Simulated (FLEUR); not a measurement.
**Several settings converged on Ru (P-3m1, 2 atoms in the cell)**

```yaml
crystal:
  lattice:
    - [1.35093, -2.33989, 0.00000]
    - [1.35093, 2.33989, 0.00000]
    - [0.00000, 0.00000, 4.26716]
  atoms:
    - { symbol: Ru, position: [0.33333, 0.66667, 0.26172] }
    - { symbol: Ru, position: [0.66667, 0.33333, 0.75000] }
```

Base method: FLEUR with PBE, all-electron FLAPW (FLEUR), scalar-relativistic valence.

Base settings: Kmax = 4.5 1/bohr; GmaxXC = 18 1/bohr; xcFunctional = pbe; jspins = 1; l_soc = F; mode = hist; fermiSmearingEnergy = 0.00367493 Htr; mesh (inpgen div1-3) = 6 6 4; inpgen gamma flag = true; Gmax = 18 1/bohr.

Core times come from one kind of shared machine, to one figure; runs under 30 s give none.

**Shifted k-point meshes**

In this ladder: kpt_gamma = false.

Only quantities that move along the ladder and can be compared are tabulated.

```tsv
kpt_div	free energy less the last step's (meV/atom)	largest difference of a force vector from the last step's (eV/Å)
2 2 2	70.59	0.798
4 4 2	146.55	0.148
6 6 4	-9.80	0.069
10 10 6	0.00	0.000
```

Coarsest kpt_div that holds the free energy within 5 meV/atom: not settled: the last two steps still differ by 9.8 meV/atom, over half the tolerance, so the ladder does not show it.

Coarsest kpt_div that holds the forces within 0.02 eV/Å: not settled: the last two steps still differ by 0.069 eV/Å, over half the tolerance, so the ladder does not show it.

**The k-point mesh at a smearing width of 0.3 eV**

In this ladder: fermiSmearingEnergy = 0.0110248 Htr. Moved along: kpt_gamma.

Only quantities that move along the ladder and can be compared are tabulated.

| kpt_div | free energy less the last step's (meV/atom) | largest difference of a force vector from the last step's (eV/Å) | core time / last (rough) |
|---|---|---|---|
| 5 5 3 | -2.81 | 0.025 | – |
| 7 7 4 | 2.06 | 0.024 | 0.1 |
| 10 10 6 | 1.19 | 0.007 | 0.3 |
| 15 15 9 | -0.10 | 0.001 | 0.6 |
| 18 18 10 | 0.00 | 0.000 | 1 |

Coarsest kpt_div that holds the free energy within 0.5 meV/atom of the last step, with all finer ones: 15 15 9; the step before is off by 1.2 meV/atom.

Coarsest kpt_div that holds the forces within 0.005 eV/Å of the last step, with all finer ones: 15 15 9; the step before is off by 0.007 eV/Å.

**The mesh under tetrahedron occupations**

In this ladder: mode = tetra; fermiSmearingEnergy = 0.0001 Htr.

Only quantities that move along the ladder and can be compared are tabulated.

```tsv
kpt_div	free energy less the last step's (meV/atom)	largest difference of a force vector from the last step's (eV/Å)	core time / last (rough)
6 6 3	145.08	0.060	–
7 7 4	111.06	0.157	0.2
9 9 5	45.38	0.054	0.4
14 14 8	10.82	0.011	1
17 17 9	0.00	0.000	1
```

Coarsest kpt_div that holds the free energy within 5 meV/atom: not settled: the last two steps still differ by 11 meV/atom, over half the tolerance, so the ladder does not show it.

Coarsest kpt_div that holds the forces within 0.02 eV/Å: not settled: the last two steps still differ by 0.011 eV/Å, over half the tolerance, so the ladder does not show it.

On the base run: the starting cell has typed, rounded lattice constants, without a prior relaxation at this level. Its lattice was rescaled by up to half a per cent. One atom was moved a little off its site on purpose. Spin polarisation is off. Values depend on the basis (sphere radii, cutoffs, local orbitals), which need not be converged.
